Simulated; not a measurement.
Band offset of GaAs/InP (001) on Ge by the potential line-up, from a (001) superlattice of 15 double layers of GaAs and 5 of InP (both in the zinc blende type), in-plane lattice that of Ge; the cell holds Ga15As15In5P5; its two interfaces are unlike, and offsets are their mean. Offsets are the edge of InP less that of GaAs.

Methods: PBE (plane waves to 420 eV, PAW); HSE06 (plane waves to 420 eV, PAW). Geometries and values that name no level are of the first. No spin–orbit coupling; PBE gaps are too small against experiment. Its k-point mesh 8×8×1, Fermi–Dirac width 0.01 eV. HSE06 ran on meshes of its own (5×5×4, 5×5×3); its edges and gaps are taken over the mesh and over extra points off it, mostly where PBE has its edges.

| quantity (eV) | GaAs | InP |
|---|---|---|
| valence edge over the bulk's mean potential (HSE06) | 1.196 | 3.209 |
| conduction edge over the same (HSE06) | 2.136 | 4.460 |

In the superlattice the mean electrostatic potential energy in InP lies -2.189 eV against that in GaAs (PBE).

Question: Work out the offsets and the type of alignment.

Answer: Valence: 3.209 − (1.196) + (-2.189) = -0.176 eV. Conduction: 4.460 − (2.136) + (-2.189) = +0.135 eV. The junction is type I (straddling).
